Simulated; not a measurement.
**rocksalt TlBr (Fm-3m) under biaxial stress in the (001) plane**

Cell and atoms are relaxed with PBEsol to each stress (compression positive); bands and masses by PBEsol with spin-orbit coupling, rigid bands (plane waves, PAW). Strains are changes of length against the unloaded cell.

```xyz
2
Lattice="0.0000 3.2800 3.2800 3.2800 0.0000 3.2800 3.2800 3.2800 0.0000" Properties=species:S:1:pos:R:3 pbc="T T T"
Tl     0.0000     0.0000     0.0000
Br     3.2800     3.2800     3.2800
```

| stress (GPa) | strain [001] (%) | strain [100] (%) | gap (eV) | mₑ* [001] | mₑ* [100] | mₕ* [001] | mₕ* [100] |
|---|---|---|---|---|---|---|---|
| -2.00 | -1.68 | 6.05 | 1.881 | 0.32 | 0.37 | 0.26 | 0.73 |
| -1.00 | -0.65 | 2.21 | 1.730 | 0.31 | 0.33 | 0.32 | 0.47 |
| 0 | 0 | 0 | 1.600 | 0.30 | 0.30 | 0.37 | 0.37 |
| 1.00 | 0.49 | -1.65 | 1.480 | 0.30 | 0.29 | 0.41 | 0.32 |
| 2.00 | 0.90 | -2.96 | 1.367 | 0.29 | 0.27 | 0.45 | 0.28 |

[001] is the normal of the loaded plane; [010] strains as [100]. Masses are conductivity masses at 300 K in electron masses.

Problem. From the two loads next to zero, find the biaxial modulus and the ratio of out-of-plane to in-plane strain.

Solution. Between -1.00 and 1.00 GPa the strain along [100] changes by -3.86 % and that along [001] by 1.14 %. The modulus is 2.00/0.0386 = 52 GPa and the ratio of the strains 0.30 (PBEsol, atoms relaxed). For a cubic (001) plane the ratio is 2C₁₂/C₁₁ and the modulus C₁₁ + C₁₂ − 2C₁₂²/C₁₁, which gives C₁₁ ≈ 47 GPa and C₁₂ ≈ 6.9 GPa.

Problem. Is the response still linear at the largest tension?

Solution. The modulus predicts 3.86 % at -2.00 GPa; the table has 6.05 %, so the crystal is softer there.

Problem. How fast does the gap move on either side of zero load?

Solution. Under tension, (1.730 − 1.600) eV over -1.00 GPa = -130 meV/GPa, or about 5.9 eV per unit strain; under compression, (1.480 − 1.600) eV over 1.00 GPa = -120 meV/GPa, or about 7.3 eV per unit strain. The two slopes part by 10 meV/GPa; gaps are resolved to about 0.01 eV, which allows 20 meV/GPa, so these rows don't tell them apart.

Problem. Take the carrier density and the relaxation time as fixed, so that ρ ∝ m*. What gauge factor (Δρ/ρ)/ε follows for current along [100] at the loads next to zero?

Solution. holes at -1.00 GPa: (0.47/0.37 − 1)/0.0221 ≈ 12; holes at 1.00 GPa: (0.32/0.37 − 1)/-0.0165 ≈ 8.2. These are means over a finite load; the small-strain gauge factor differs, most where the load has already emptied the upper valleys or bands. Carriers and loads whose mass moves by under 12 % aren't resolved and aren't listed. The change of shape, which adds a term of order 1 to 2, and that of the scattering between valleys or bands are left out.

Masses are those of dilute carriers in rigid bands with one relaxation time, without polarons. Third decimals of gaps are kept for the arithmetic. Every relaxation keeps the rocksalt phase (space group I4/mmm under this load), so a transition, a distortion that breaks the symmetry or fracture can't show.

TlBr (Fm-3m) is not the form stable at room temperature and pressure; it is a metastable, high-pressure, high- or low-temperature or hypothetical form.
